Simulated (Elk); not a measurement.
**Effort and miss along a sweep of ngridk: Mg₂Si (Fm-3m, 3 atoms in the cell)**

```yaml
crystal:
  lattice:
    - [0.00000, 3.13781, 3.13781]
    - [3.13781, 0.00000, 3.13781]
    - [3.13781, 3.13781, 0.00000]
  atoms:
    - { symbol: Mg, position: [0.25000, 0.25000, 0.25000] }
    - { symbol: Mg, position: [0.75000, 0.75000, 0.75000] }
    - { symbol: Si, position: [0.00000, 0.00000, 0.00000] }
```

Method: Elk with LDA (PW92), all-electron FP-LAPW, Elk's shipped species files, APW+lo basis with extra local orbitals.

Base settings: xctype = 3; rgkmax = 7.5; stype = 0; swidth = 0.000734986 Ha; ngridk = 9 9 9; gmaxvr = 16 1/bohr; nxlo = 2; lorbcnd = true; lmaxi = 2.

Misses are taken against the tightest run, 22 22 22, which need not be fully converged itself. The energy is the total energy (no entropy term) per atom.

Core times come from one kind of shared machine and are given to one figure; runs under 30 s give none.

The starting cell comes from a database of computed structures (which also holds hypothetical and non-ambient phases and stackings), without a prior relaxation at this level. Its lattice was rescaled by a random factor within 2.5 % of one. Values depend on the basis (sphere radii, cutoffs, local orbitals), which need not be converged.

| ngridk | energy less reference (meV/atom) | core time / reference (rough) |
|---|---|---|
| 1 1 1 | 4283.91 | – |
| 2 2 2 | 703.89 | – |
| 3 3 3 | 179.19 | – |
| 4 4 4 | 57.02 | – |
| 5 5 5 | 20.36 | – |
| 6 6 6 | 7.98 | 0.07 |
| 7 7 7 | 3.22 | 0.09 |
| 9 9 9 | 0.64 | 0.1 |
| 10 10 10 | 0.23 | 0.2 |
| 12 12 12 | 0.06 | 0.2 |
| 14 14 14 | 0.02 | 0.3 |
| 18 18 18 | 0.00 | 0.6 |
| 22 22 22 | 0.00 | 1 |

Coarsest setting among those run that, with all tighter ones, holds the energy within 5 meV/atom of the reference: 7 7 7, off by 3.2 meV/atom; it needs about 0.09 of the reference's time.

Coarsest setting among those run that, with all tighter ones, holds the energy within 2 meV/atom of the reference: 9 9 9, off by 0.64 meV/atom; it needs about 0.1 of the reference's time.

The step from 7 7 7 to 12 12 12: it takes the miss in the energy from 3.2 to 0.06 meV/atom, for roughly 3 times the time.
